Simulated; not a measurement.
Output of an unnamed-code run (abridged):

```
WARN dft: RAYON_NUM_THREADS=1 ignored (pool sized by the plan → 1); use --threads N
Pseudopotentials: kind: paw
Pseudopotential: Be, paw, valence charge 2
Pseudopotential: Mn, paw, valence charge 15
Crystal: 4 atoms, lattice volume = 33.870 Å³
Basis set: ecut = 420 eV, 691 PW (Γ)
Bands: 17, of which v1, the nominal top of the filled ones, is band 11 counted from 1 (10 counted from 0)
Symmetry: 8 space group operations
Space group: P4mm (ITA 99), of the structure as read, at distance tolerance 3.2e-5 Å
Magnetic group: BNS 99.163 (UNI 823), of the structure as read, at distance tolerance 3.2e-5 Å
k-points: 75 of 512 (time reversal used)
PAW frozen core: Be, regenerated for the run's functional, and the local potential with it
PAW frozen core: Mn, regenerated for the run's functional, and the local potential with it
Initial density: superposition of atomic densities (chi_scale 0.1, normalization cell)
Starting moments: Σ|m| = 4 μB on 1 of 4 sites
Initial wavefunctions: pseudopotential atomic-orbital guess
Eigensolver: davidson
Functional: x = slater, c = lda
SCF iter   1: F=—  HF=-4109.941410 eV  |F-HF|=—  |Δ(HF+E_count)|=         —  Δρ=2.71e-1 (↑2.71e-1 ↓1.26e-1)  dr2=7.59e0  dr2_m=1.20e1  M=0.580 μB ∫|m|=0.741 μB  β_m=0.30  ethr=3.10e-3  ⟨swp⟩=5.2  Hψ=11804  notcnv=0
Mixer restart at iter 1: flushing history
all-band conjugate gradients solve this SCF's bands
preconditioner: auto → none
SCF iter   2: F=—  HF=-4105.629786 eV  |F-HF|=—  |Δ(HF+E_count)|=    4.31e0  Δρ=9.74e-2 (↑9.74e-2 ↓9.12e-2)  dr2=1.66e-1  dr2_m=2.72e0  M=1.170 μB ∫|m|=1.451 μB  β_m=0.40  ethr=3.10e-3  ⟨swp⟩=2.7  Hψ=6242  notcnv=0  defer=208
SCF iter   3: F=—  HF=-4106.431197 eV  |F-HF|=—  |Δ(HF+E_count)|=   8.01e-1  Δρ=8.13e-2 (↑8.13e-2 ↓4.25e-2)  dr2=6.28e-1  dr2_m=1.17e0  M=0.976 μB ∫|m|=1.252 μB  β_m=0.42  ethr=7.90e-4  ⟨swp⟩=2.7  Hψ=6031  notcnv=0  defer=218
SCF iter   4: F=—  HF=-4106.450164 eV  |F-HF|=—  |Δ(HF+E_count)|=   1.90e-2  Δρ=2.04e-2 (↑3.44e-3 ↓2.04e-2)  dr2=1.06e-1  dr2_m=3.68e-2  M=0.960 μB ∫|m|=1.245 μB  β_m=0.66  ethr=7.90e-4  ⟨swp⟩=2.5  Hψ=4373  notcnv=0  defer=222
SCF iter   5: F=—  HF=-4106.618213 eV  |F-HF|=—  |Δ(HF+E_count)|=   1.68e-1  Δρ=1.08e-2 (↑2.93e-3 ↓1.08e-2)  dr2=5.90e-2  dr2_m=5.67e-3  M=0.844 μB ∫|m|=1.091 μB  β_m=0.83  ethr=5.04e-4  ⟨swp⟩=2.1  Hψ=4318  notcnv=0  defer=219
SCF iter   6: F=—  HF=-4106.635198 eV  |F-HF|=—  |Δ(HF+E_count)|=   1.70e-2  Δρ=7.01e-4 (↑6.94e-4 ↓7.01e-4)  dr2=3.18e-4  dr2_m=9.35e-5  M=0.813 μB ∫|m|=1.020 μB  β_m=0.71  ethr=2.81e-4  ⟨swp⟩=2.4  Hψ=4435  notcnv=0  defer=221
SCF iter   7: F=—  HF=-4106.634969 eV  |F-HF|=—  |Δ(HF+E_count)|=   2.29e-4  Δρ=6.61e-4 (↑6.02e-4 ↓6.61e-4)  dr2=5.06e-4  dr2_m=1.49e-5  M=0.810 μB ∫|m|=1.013 μB  β_m=0.71  ethr=1.51e-6  ⟨swp⟩=2.1  Hψ=4139  notcnv=0  defer=221
SCF iter   8: F=—  HF=-4106.635125 eV  |F-HF|=—  |Δ(HF+E_count)|=   1.56e-4  Δρ=3.91e-4 (↑3.91e-4 ↓2.45e-4)  dr2=9.22e-6  dr2_m=3.07e-5  M=0.812 μB ∫|m|=1.015 μB  β_m=0.77  ethr=1.51e-6  ⟨swp⟩=2.0  Hψ=3391  notcnv=0  defer=221
SCF iter   9: F=—  HF=-4106.635124 eV  |F-HF|=—  |Δ(HF+E_count)|=   9.77e-7  Δρ=1.43e-4 (↑1.17e-4 ↓1.43e-4)  dr2=2.93e-7  dr2_m=5.15e-6  M=0.812 μB ∫|m|=1.013 μB  β_m=0.76  ethr=4.39e-8  ⟨swp⟩=2.0  Hψ=3470  notcnv=0  defer=221
SCF iter  10: F=—  HF=-4106.635123 eV  |F-HF|=—  |Δ(HF+E_count)|=   8.24e-7  Δρ=4.08e-5 (↑4.08e-5 ↓1.31e-5)  dr2=1.02e-6  dr2_m=6.03e-8  M=0.812 μB ∫|m|=1.012 μB  β_m=0.87  ethr=1.40e-9  ⟨swp⟩=2.3  Hψ=3957  notcnv=0  defer=221
SCF iter  11: F=—  HF=-4106.635123 eV  |F-HF|=—  |Δ(HF+E_count)|=   2.80e-7  Δρ=1.29e-5 (↑1.29e-5 ↓9.31e-6)  dr2=1.84e-7  dr2_m=1.05e-9  M=0.812 μB ∫|m|=1.012 μB  β_m=0.94  ethr=1.40e-9  ⟨swp⟩=2.2  Hψ=3472  notcnv=0  defer=221
SCF iter  12: F=—  HF=-4106.635123 eV  |F-HF|=—  |Δ(HF+E_count)|=   5.21e-8  Δρ=5.28e-6 (↑1.18e-6 ↓5.28e-6)  dr2=7.01e-9  dr2_m=2.99e-9  M=0.812 μB ∫|m|=1.012 μB  β_m=0.97  ethr=8.78e-10  ⟨swp⟩=2.3  Hψ=3245  notcnv=0  defer=221
SCF iter  13: F=-4106.635123 eV  HF=-4106.635123 eV  |F-HF|=2.11e-9  |Δ(HF+E_count)|=  6.31e-10  Δρ=1.35e-6 (↑1.35e-6 ↓1.14e-6)  dr2=2.34e-9  dr2_m=4.50e-12  M=0.812 μB ∫|m|=1.012 μB  ethr=3.34e-11  ⟨swp⟩=5.9  Hψ=9420  notcnv=0
SCF 1 converged in 13 iterations: F = -4106.635123 eV  dr2 = 2.34e-9
SCF converged after 13 iterations
Magnetization: 0.8118 μB (10.9059 up, 10.0941 down)
Absolute magnetization: 1.0120 μB (∫|ρ↑−ρ↓|, with the PAW one-centre terms)
Spin contamination: 0.0195 ħ² per cell (⟨S²⟩ above its minimum at these occupations)
Per-site moments (μB): [-0.02185, -0.02184, -0.02184, 0.86016]
Free energy (F): -4106.635123 eV
Harris-Foulkes:  -4106.635123 eV  (|F-HF|=2.11e-9)
Internal energy: -4106.627049 eV  (E = F + TS)
E sigma→0 (E₀):  -4106.631086 eV
Entropy (-TS):   -0.008074 eV (-2.018 meV/atom)
Fermi energy:    11.366527 eV
--- Per-component energies (eV) ---
  E_band       = -242.788363
  E_kinetic    = 375.091927
  E_local      = -2433.276282  (includes V_loc(G=0)·N_el)
  E_nonlocal   = 257.769889
  E_hartree    = 1035.887591
  E_xc         = -174.682695
  E_vxc        = -211.590068  (∫ρ·V_xc dr)
  E_paw        = -1407.058127  (= ΣΔE_a)
  E_vpaw       = -302.555888  (= ΣTr[D̂ρ^β])
  E_aug_tail   = -0.000011  (compensation charges beyond the density's cutoff)
  E_ewald      = -1760.834155
  E_core_change = 0.474814  (= ΣΔE_core)
  E_smearing   = -0.008074  (= −TS)
  E_closure    = -0.000000  (closes the sum)
  Σ components = -4106.635123   (vs F -4106.635123, Δ=0.00e0)
--- Forces (eV/Å), atoms counted from 1 ---
  atom   1  Be    -0.37799714    -0.00000000     0.00000000
  atom   2  Be     0.09184692     0.00000000     0.00000000
  atom   3  Be     0.09184692    -0.00000000     0.00000000
  atom   4  Mn     0.19430534    -0.00000000     0.00000000
  max |Σ_I F_I| component: 2.03e-6 eV/Å
--- Stress (GPa, compression-positive) ---
       -7.854128       0.000000       0.000000
        0.000000      -7.815835       0.000000
        0.000000       0.000000      -7.815835
  P = ⅓ Tr σ = -7.8286 GPa (-78.286 kbar)
  The stress holds the Pulay correction. Without it, at fixed plane waves, as pw.x and ABINIT print it: P = -7.8698 GPa
--- Band table (eV; the first three rows and the last of 150) ---
  k-point 0 ↑: bands = ["-67.1798", "-36.3167", "-36.3159", "-36.3159", "1.4409", "8.6865", "8.6895", "10.7793", "10.7793", "10.7945", "10.9246", "10.9253", "10.9253", "17.8683", "20.0973", "20.1117", "20.7837"]
  k-point 1 ↑: bands = ["-67.1795", "-36.3199", "-36.3162", "-36.3155", "1.6264", "8.3513", "8.6652", "10.0786", "10.0808", "10.6477", "10.8059", "11.7945", "11.8000", "18.3371", "19.9822", "20.4737", "20.5479"]
  k-point 2 ↑: bands = ["-67.1790", "-36.3295", "-36.3153", "-36.3145", "2.1742", "7.1926", "8.6123", "9.4920", "9.4950", "10.6374", "10.8375", "12.9076", "12.9121", "18.1209", "19.3706", "19.3967", "19.8542"]
  k-point 74 ↓: bands = ["-66.2179", "-35.4141", "-35.4138", "-35.4138", "7.3329", "8.4854", "8.4854", "8.5144", "8.8759", "8.9056", "8.9056", "12.2362", "12.2364", "16.1392", "16.8942", "16.8942", "16.8987"]
```

The structure:

```
CELL_PARAMETERS angstrom
      3.23548     0.00000     0.00000
      0.00000     3.23548     0.00000
      0.00000     0.00000     3.23548
ATOMIC_POSITIONS crystal
  Be 0.01545 0.50000 0.50000
  Be 0.50000 0.00000 0.50000
  Be 0.50000 0.50000 0.00000
  Mn 0.00000 0.00000 0.00000
```
Moments meant for the start (each program seeds them in its own way; μB, in the order of the atoms Be Be Be Mn): 0.0 0.0 0.0 4.0.

Problem. Reconstruct the input of this run.

Solution. Other spellings and defaults could give the same log, and not every line can be read from it. The input that was run (DFT, LDA (PW92), plane waves, default PAW files made with PBE):

Unnamed-code input:
```yaml
crystal:
  lattice:
    - [3.235481, 0.000000, 0.000000]
    - [0.000000, 3.235481, 0.000000]
    - [0.000000, 0.000000, 3.235481]
  atoms:
    - { symbol: Be, position: [0.015454, 0.500000, 0.500000] }
    - { symbol: Be, position: [0.500000, 0.000000, 0.500000] }
    - { symbol: Be, position: [0.500000, 0.500000, 0.000000] }
    - { symbol: Mn, position: [0.000000, 0.000000, 0.000000], spin: 4.0 }
basis:
  ecutwfc: 420.0
kpoints:
  mp_grid: { grid: [8, 8, 8] }
hamiltonian:
  xc: lda
  pseudopotentials: { kind: paw }
magnetization:
  spin_polarized: true
scf:
  occupations: { method: gaussian, width: 0.1 }
output:
  forces: true
  eigenvalues: true
  stress: true
```

The starting cell comes from a database of computed structures (which also holds hypothetical and non-ambient phases and stackings), without a prior relaxation at this level. Its lattice was rescaled by up to half a per cent. One atom was moved a little off its site on purpose. The moments shrank to a small part of their start, a low-spin state that need not be the lowest. With a pressure of about -8 GPa the cell is away from its equilibrium volume at this level. The unnamed code's pressure includes its estimate of the finite-basis (Pulay) stress.

The unnamed code is a first-principles code.
